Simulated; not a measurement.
Al (fcc), Σ21 (145) [11-1] symmetric tilt. One Fe atom replaces one Al atom in a bicrystal of 54 atoms (one solute to 53 Å² of one boundary, a high coverage); atoms relaxed, cell held. Energies count from the site farthest from both boundaries, which lies only 4.3 Å away; negative means that the solute is drawn to the site. The cell is neutral. k-points: Γ-centred 5×5×2 mesh; occupations: Fermi-Dirac, 0.10 eV; spin-polarised, moments started parallel. Spin-orbit coupling is left out.

Sites tried, by distance from the nearest boundary plane (Å): 0.00, 0.00, 1.44, 1.44.

Question: Does Fe segregate by the program with PBE, and with what energy at each site?

Answer: 0.00 Å: -0.03 eV; 0.00 Å: -0.03 eV; 1.44 Å: 0.07 eV; 1.44 Å: -0.14 eV. The most favoured site tried binds it by 0.14 eV.
